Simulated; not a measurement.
The reference is BN in the zinc blende structure (space group F-43m, No. 216; a = 3.6241 Å). Axes: x, y, z lie along the cube axes.

The values are results of Kohn–Sham DFT with the PBE functional, run with PAW and 420 eV plane waves, no spin-orbit coupling, earlier PAW set, not measurements.

For the base:

- Pressure: -0.01 GPa

Now apply this change: tensile biaxial strain of 2.11 % in the plane normal to [001], as in epitaxy on a mismatched substrate; the out-of-plane cell vector and the atoms relax.

### Question
Predict the new energy relative to the base.

### Answer
The energy increases by 14 meV/atom.

### Question
What happens to the pressure?

### Answer
The pressure (mean of the normal stresses, compression positive) decreases by 11.377 GPa, from -0.01 GPa to -11.38 GPa.

### Question
Estimate the effect on the ratio −ε⊥/ε∥.

### Answer
The ratio −ε⊥/ε∥ is 0.43.

Stability against distortions was not tested.
